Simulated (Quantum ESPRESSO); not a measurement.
**A self-consistent single point of Ni3Fe (Pm-3m, 4 atoms in the cell) with Quantum ESPRESSO**

Computed with PBE, PSlibrary PAW (PBE) pseudopotentials (plane waves; Quantum ESPRESSO 7.5).

The input file:

```fortran
&CONTROL
   calculation = 'scf',
   prefix = 'Ni3Fe',
   outdir = './work',
   pseudo_dir = './',
   tprnfor = .true.,
   tstress = .true.,
/
&SYSTEM
   ibrav = 1,
   celldm(1) = 6.7085277424,
   nat = 4,
   ntyp = 2,
   ecutwfc = 55,
   ecutrho = 330,
   occupations = 'smearing',
   smearing = 'fermi-dirac',
   degauss = 0.0073499,
   nspin = 2,
   starting_magnetization(1) = 0.375,
   starting_magnetization(2) = 0.050,
/
&ELECTRONS
   conv_thr = 1e-10,
   mixing_beta = 0.3,
/
ATOMIC_SPECIES
Fe    55.8450  Fe.pbe-n-kjpaw_psl.1.0.0.UPF
Ni    58.6934  Ni.pbe-n-kjpaw_psl.1.0.0.UPF
ATOMIC_POSITIONS {bohr}
Fe    0.0000000000    0.0000000000    0.0000000000
Ni    0.0000000000    3.3542638712    3.3542638712
Ni    3.3542638712    0.0000000000    3.3542638712
Ni    3.3542638712    3.3542638712    0.0000000000
K_POINTS {automatic}
8 8 8  0 0 0
```

Output, abridged:

```
     file Fe.pbe-n-kjpaw_psl.1.0.0.UPF: wavefunction(s)  4S 4P 3D renormalized
     file Ni.pbe-n-kjpaw_psl.1.0.0.UPF: wavefunction(s)  4S 3D renormalized
     G-vector sticks info
     --------------------
     sticks:   dense  smooth     PW     G-vecs:    dense   smooth      PW
     Sum        1185     793    241                30647    16663    2897

     bravais-lattice index     =            1
     lattice parameter (alat)  =       6.7085  a.u.
     unit-cell volume          =     301.9129 (a.u.)^3
     number of atoms/cell      =            4
     number of atomic types    =            2
     number of electrons       =        38.00
     number of Kohn-Sham states=           23
     kinetic-energy cutoff     =      55.0000  Ry
     charge density cutoff     =     330.0000  Ry
     scf convergence threshold =      1.0E-10
     mixing beta               =       0.3000
     number of iterations used =            8  plain     mixing
     Exchange-correlation= SLA  PW   PBX  PBC
                           (   1   4   3   4   0   0   0)

     crystal axes: (cart. coord. in units of alat)
               a(1) = (   1.000000   0.000000   0.000000 )
               a(2) = (   0.000000   1.000000   0.000000 )
               a(3) = (   0.000000   0.000000   1.000000 )

     reciprocal axes: (cart. coord. in units 2 pi/alat)
               b(1) = (  1.000000  0.000000  0.000000 )
               b(2) = (  0.000000  1.000000  0.000000 )
               b(3) = (  0.000000  0.000000  1.000000 )

     ./Fe.pbe-n-kjpaw_psl.1.0.0.UPF
     Pseudo is Projector augmented-wave + core cor, Zval =  8.0
     Shape of augmentation charge: PSQ
     Using radial grid of 1191 points,  6 beta functions with:
     Q(r) pseudized with 0 coefficients

     ./Ni.pbe-n-kjpaw_psl.1.0.0.UPF
     Pseudo is Projector augmented-wave + core cor, Zval = 10.0
     Shape of augmentation charge: PSQ
     Using radial grid of 1195 points,  6 beta functions with:
     Q(r) pseudized with 0 coefficients

     atomic species   valence    mass     pseudopotential
     Fe                8.00    55.84500     Fe( 1.00)
     Ni               10.00    58.69340     Ni( 1.00)

     Starting magnetic structure
     atomic species   magnetization
     Fe              0.375
     Ni              0.050

     48 Sym. Ops., with inversion, found

   Cartesian axes

     site n.     atom                  positions (alat units)
         1        Fe     tau(   1) = (   0.0000000   0.0000000   0.0000000  )
         2        Ni     tau(   2) = (   0.0000000   0.5000000   0.5000000  )
         3        Ni     tau(   3) = (   0.5000000   0.0000000   0.5000000  )
         4        Ni     tau(   4) = (   0.5000000   0.5000000   0.0000000  )

     number of k points=    35  Fermi-Dirac smearing, width (Ry)=  0.0073
                       cart. coord. in units 2pi/alat
        k(    1) = (   0.0000000   0.0000000   0.0000000), wk =   0.0019531
        k(    2) = (   0.0000000   0.0000000   0.1250000), wk =   0.0117188
        k(    3) = (   0.0000000   0.0000000   0.2500000), wk =   0.0117188
   [... 32 lines left out ...]

     Dense  grid:    30647 G-vectors     FFT dimensions: (  40,  40,  40)

     Smooth grid:    16663 G-vectors     FFT dimensions: (  32,  32,  32)

     Initial potential from superposition of free atoms

     starting charge      37.9987, renormalised to      38.0000

     Self-consistent Calculation

     iteration #  1     ecut=    55.00 Ry     beta= 0.30
     Davidson diagonalization with overlap
     ethr =  1.00E-02,  avg # of iterations =  2.0

     total energy              =    -697.51408274 Ry
     estimated scf accuracy    <       3.09201657 Ry

     total magnetization       =     4.08 Bohr mag/cell
     absolute magnetization    =     4.09 Bohr mag/cell

     iteration #  2     ecut=    55.00 Ry     beta= 0.30
     Davidson diagonalization with overlap
     ethr =  8.14E-03,  avg # of iterations =  3.4

     total energy              =    -698.34808951 Ry
     estimated scf accuracy    <      19.94805541 Ry

     total magnetization       =     1.90 Bohr mag/cell
     absolute magnetization    =     1.90 Bohr mag/cell

     iteration #  3     ecut=    55.00 Ry     beta= 0.30
     Davidson diagonalization with overlap
     ethr =  8.14E-03,  avg # of iterations =  2.0

     total energy              =    -698.74007849 Ry
     estimated scf accuracy    <       2.44901056 Ry

     total magnetization       =     3.71 Bohr mag/cell
     absolute magnetization    =     3.72 Bohr mag/cell

   [... 31 blocks of this kind left out ...]

     iteration # 35     ecut=    55.00 Ry     beta= 0.30
     Davidson diagonalization with overlap
     ethr =  2.35E-12,  avg # of iterations =  3.5

     total energy              =    -698.90878966 Ry
     estimated scf accuracy    <          1.2E-10 Ry

     total magnetization       =     4.85 Bohr mag/cell
     absolute magnetization    =     5.35 Bohr mag/cell

     iteration # 36     ecut=    55.00 Ry     beta= 0.30
     Davidson diagonalization with overlap
     ethr =  3.25E-13,  avg # of iterations =  3.7

     Magnetic moment per site  (integrated on atomic sphere of radius R)
     atom   1 (R=0.292)  charge=  6.4459  magn=  2.9054
     atom   2 (R=0.292)  charge=  8.7681  magn=  0.6999
     atom   3 (R=0.292)  charge=  8.7681  magn=  0.6999
     atom   4 (R=0.292)  charge=  8.7681  magn=  0.6999

     End of self-consistent calculation

 ------ SPIN UP ------------

          k = 0.0000 0.0000 0.0000 (  2103 PWs)   bands (ev):

     4.3498   8.2171   8.2171   8.8661   8.9593   8.9593   8.9593  10.8193
    10.8193  10.8193  11.8515  11.8515  12.6826  12.6826  12.7025  12.8190
    12.8190  12.8190  12.8791  12.8791  12.8791  15.6553  15.6553

          k = 0.0000 0.0000 0.1250 (  2072 PWs)   bands (ev):

     4.5504   8.2763   8.3119   8.9394   9.0205   9.0289   9.0289  10.7470
    10.8734  10.8734  11.7763  11.8741  12.4139  12.4139  12.5927  12.6154
    12.6648  12.7514  12.7514  12.8190  12.8793  14.6934  16.2554

   [... 33 blocks of this kind left out ...]

 ------ SPIN DOWN ----------

          k = 0.0000 0.0000 0.0000 (  2103 PWs)   bands (ev):

     4.3823   9.2491   9.2586   9.2586   9.9668   9.9668   9.9668  11.9340
    11.9340  11.9340  12.9604  12.9604  13.5460  13.8339  13.8339  13.8339
    14.5499  14.5499  14.8087  14.8087  14.8087  15.6743  15.6743

          k = 0.0000 0.0000 0.1250 (  2072 PWs)   bands (ev):

     4.5830   9.2361   9.3561   9.3787  10.0343  10.0343  10.0351  11.8546
    11.9839  11.9839  12.8832  12.9758  13.4217  13.4217  13.4720  13.8341
    14.3299  14.4070  14.4070  14.4909  14.8046  15.0096  16.5443

   [... 33 blocks of this kind left out ...]

     the Fermi energy is    13.5242 ev

!    total energy              =    -698.90878966 Ry
     estimated scf accuracy    <          4.0E-11 Ry
     smearing contrib. (-TS)   =      -0.00792747 Ry
     internal energy E=F+TS    =    -698.90086219 Ry

     The total energy is F=E-TS. E is the sum of the following terms:
     one-electron contribution =     -30.00271874 Ry
     hartree contribution      =      71.06899692 Ry
     xc contribution           =    -156.09786151 Ry
     ewald contribution        =    -247.72939763 Ry
     one-center paw contrib.   =    -336.13988122 Ry

     total magnetization       =     4.85 Bohr mag/cell
     absolute magnetization    =     5.35 Bohr mag/cell

     convergence has been achieved in  36 iterations

     Forces acting on atoms (cartesian axes, Ry/au):

     atom    1 type  1   force =     0.00000000    0.00000000    0.00000000
   [... zero for the other atoms too ...]

     Total force =     0.000000     Total SCF correction =     0.000000

          total   stress  (Ry/bohr**3)                   (kbar)     P=       -4.85
  -0.00003294   0.00000000   0.00000000           -4.85        0.00        0.00
   0.00000000  -0.00003294   0.00000000            0.00       -4.85        0.00
   0.00000000   0.00000000  -0.00003294            0.00        0.00       -4.85

   JOB DONE.
```

The run converged in 36 iterations.

The starting cell has typed, rounded lattice constants, without a prior relaxation at this level. The magnetic order is the one reached from the typed start; others were not searched systematically.

Cost on one core of a shared machine: roughly 4 min.
